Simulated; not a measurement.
Consider a 32-atom cell of Cd(S,Se) started in the wurtzite structure, site fractions S 0.375, Se 0.625, short-range order +0.02 in the first shell of the mixed sites (0 is random, a negative value favours unlike neighbours), space group Cm at the end. Its start:

```xyz
32
Lattice="8.6456 -0.0002 0.0002 -4.3230 7.4877 0.0000 0.0004 0.0002 14.1166" Properties=species:S:1:pos:R:3 pbc="T T T"
Cd     0.0075     2.5002     0.0064
Cd     0.0812     2.5428     7.0094
Cd    -2.1656     6.2374     0.1056
Cd    -2.0899     6.2811     7.1090
Cd     4.3144     2.5046     0.0050
Cd     4.2397     2.4597     7.1289
Cd     2.1647     6.2279     0.0050
Cd     2.0885     6.1857     7.1289
Cd     2.1580     1.1534     3.6237
Cd     2.2338     1.2003    10.4973
Cd    -0.0836     5.0360     3.6237
Cd    -0.0052     5.0782    10.4973
Cd     6.4863     1.2490     3.5616
Cd     6.4150     1.2078    10.4859
Cd     4.4044     5.0388     3.5425
Cd     4.3280     4.9947    10.4748
Se     0.0339     2.5155     2.6853
Se     0.0065     2.4997     9.6922
S     -2.1457     6.2489     2.6711
S     -2.1705     6.2346     9.6830
Se     4.2888     2.4984     2.6770
S      4.3188     2.5095     9.7028
Se     2.1465     6.2089     2.6770
S      2.1712     6.2293     9.7028
S      2.1636     1.2305     6.1970
Se     2.1633     1.2219    13.1875
S     -0.0141     5.0024     6.1970
Se    -0.0217     5.0064    13.1875
Se     6.4815     1.2462     6.2378
Se     6.4824     1.2467    13.1774
Se     4.3398     5.0015     6.2212
Se     4.3459     5.0050    13.1639
```

The mixing enthalpy is taken against the end members in the wurtzite type, relaxed in the same cell and mesh.

All values below come from PBE (plane waves to 420 eV, PAW). No spin–orbit coupling; PBE gaps are too small against experiment. Its k-point mesh 4×4×2, Fermi–Dirac width 0.01 eV.

```json
[
 {"end member": "CdS", "weight": "0.375", "volume per atom (Å³)": "25.98", "PBE gap (eV)": "1.12"},
 {"end member": "CdSe", "weight": "0.625", "volume per atom (Å³)": "29.76", "PBE gap (eV)": "0.54"}
]
```

**Question.** Predict the alloy's volume, bond lengths, mixing enthalpy and gap.

**Answer.** 
* **volume per atom**: 28.30 Å³
* **Cd–Se bonds**: 2.672 Å on average, from 2.655 to 2.695 (40)
* **Cd–S bonds**: 2.588 Å on average, from 2.571 to 2.610 (24)
* **mixing enthalpy per site of the mixed sublattice**: 11 meV
* **departure of the mean lattice parameter from Vegard's line**: under 0.15 %, inside the noise of the relaxations
* **PBE gap over the mesh and listed points off it**: 0.66 eV
* **gap bowing from this cell (PBE)**: 0.4 eV
